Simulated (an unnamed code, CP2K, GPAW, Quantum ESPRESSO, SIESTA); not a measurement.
## Code comparison for SrCd (Pm-3m, 2 atoms in the cell)

Self-consistent single point.

```
SrCd
1.0
    4.06670     0.00000     0.00000
    0.00000     4.06670     0.00000
    0.00000     0.00000     4.06670
Sr Cd
1 1
Cartesian
  2.03335   2.03335   2.03335
  0.00000   0.00000   0.00000
```

All programs got the same cell, k-point mesh and kind of occupations (in the unnamed code's words: kpoints.mp_grid.grid = 11 11 11; scf.occupations.method = fermi_dirac; scf.occupations.width = 0.1 eV); potentials, basis and cutoffs are each program's usual ones.

| code | model | pressure (GPa) | k-points | cutoff |
|---|---|---|---|---|
| Quantum ESPRESSO | PBEsol, GBRV 1.5 ultrasoft (PBESOL) pseudopotentials | -1.72 | 56 | 40 Ry |
| CP2K | PBEsol, GPW, DZVP-MOLOPT-SR-GTH basis, GTH-PBE potentials (GTH_POTENTIALS) | -1.19 | 666 | grid 500 Ry |
| GPAW | PBEsol, GPAW PAW datasets PBEsol (made by gpaw-setup) | -1.61 | 56 | 550 eV |
| SIESTA | GGA PBEsol, numerical atomic orbitals DZP, PseudoDojo PBEsol standard norm-conserving potentials (rewritten from UPF to PSML) | 0.34 | 666 | grid 400 Ry |
| unnamed code | PBEsol, PAW files made with PBE | -1.56 | 56 | default |

The spread over the programs that give each value: pressure within 2.06 GPa.

The starting cell comes from a database of computed structures (which also holds hypothetical and non-ambient phases and stackings), without a prior relaxation at this level. Its lattice was rescaled by a random factor within 2.5 % of one.

**Question.** Why do the programs differ, and what cannot be compared?

**Answer.** Differences of this kind can come from the potentials, where these differ, and from what each basis and cutoff leave unconverged. The valence holds different numbers of electrons (Quantum ESPRESSO 22, CP2K 22, GPAW 22, SIESTA 30, the unnamed code 30). The zero of total energies and Fermi levels follows the potentials and each program's conventions, so they are not compared here. CP2K and SIESTA use small atom-centred bases, whose incompleteness enters pressures, forces and empty levels differently from a plane-wave cutoff. The unnamed code's pressure is given at a fixed set of plane waves, as the other plane-wave codes print theirs. The programs reduce the same mesh by symmetry to different extents, which changes the work and not the result. In the pressure, SIESTA (by 1.95) lies more than 1 GPa from the median of the plane-wave programs.

Left out of this page: ABINIT (failed or unconverged); Elk (not drawn, or without a comparable value); FLEUR (with a known weakness of the program).

Keys are those of the unnamed code.
